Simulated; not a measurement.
A computed series for MgTe: response to strain

The parent structure is MgTe in the zinc blende structure (space group F-43m, No. 216; a = 6.509 Å). Axes: x, y, z lie along the cube axes.

Strains are applied to the cell and any free atomic positions relax.

Computed with PBE, no spin-orbit coupling.

Notes on the quantities. pressure: mean of the normal stresses, compression positive; energy relative to the base: free energy F.

```tsv
change	band gap	pressure	energy relative to the base	volume per atom
base	2.33 eV	-0.01 GPa	0 meV/atom	34.48 Å³
uniaxial strain ε_zz = −3.00 %	2.40 eV	1.08 GPa	+4.3 meV/atom	33.44 Å³
uniaxial strain ε_zz = −2.50 %	2.39 eV	(withheld)	+3.0 meV/atom	33.61 Å³
uniaxial strain ε_zz = −2.00 %	2.38 eV	0.70 GPa	+1.9 meV/atom	33.79 Å³
uniaxial strain ε_zz = −1.50 %	2.37 eV	0.52 GPa	+1.1 meV/atom	33.96 Å³
uniaxial strain ε_zz = −0.50 %	2.34 eV	0.16 GPa	+0.1 meV/atom	34.30 Å³
uniaxial strain ε_zz = +0.50 %	2.30 eV	-0.18 GPa	+0.1 meV/atom	34.65 Å³
uniaxial strain ε_zz = +2.00 %	(withheld)	-0.66 GPa	+1.9 meV/atom	35.17 Å³
uniaxial strain ε_zz = +2.50 %	(withheld)	-0.81 GPa	+3.0 meV/atom	35.34 Å³
uniaxial strain ε_zz = +3.00 %	2.17 eV	-0.96 GPa	+4.3 meV/atom	35.51 Å³
```

Problem. What belongs in the blanks?

Solution. 
- uniaxial strain ε_zz = −2.50 %, pressure: 0.89 GPa
- uniaxial strain ε_zz = +2.00 %, band gap: 2.22 eV
- uniaxial strain ε_zz = +2.50 %, band gap: 2.20 eV

Spin-orbit coupling, missing from the scalar runs, can matter with Te. Stability against distortions was not tested.
